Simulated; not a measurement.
A calculation on MoSe2 (P6₃/mmc, No. 194; start mp-1018807; 2Ha stacking with Mo directly above Mo, not the usual 2H stacking with Mo above Se) returned lattice constant a 3.285 Å, lattice parameter c 12.823 Å, equilibrium volume per atom 19.98 Å³/atom.

### Question
Which level of theory produced these numbers?
A) LDA
B) PBE-D3(BJ)
C) PBEsol
D) PBE

### Answer
B, PBE-D3(BJ)

The others give: LDA 3.254 Å, 12.950 Å, 19.79 Å³/atom; PBEsol 3.272 Å, 13.581 Å, 20.98 Å³/atom; PBE 3.320 Å, 15.614 Å, 24.85 Å³/atom.

Unless a cell is named, each level is at its own relaxed cell (LDA 19.79, PBE 24.85, PBE-D3(BJ) 19.98, PBEsol 20.98 Å³/atom).

Caveats: the relaxation could not lower the start's symmetry, so the cell can be a saddle point above a distorted one (LDA, PBEsol, PBE, PBE-D3(BJ)). The program's density-functional and Hartree–Fock values are scalar-relativistic unless marked +SOC, with PAW data made under PBE.

A start named mp-… is a Materials Project structure, which can be a computed phase never made.
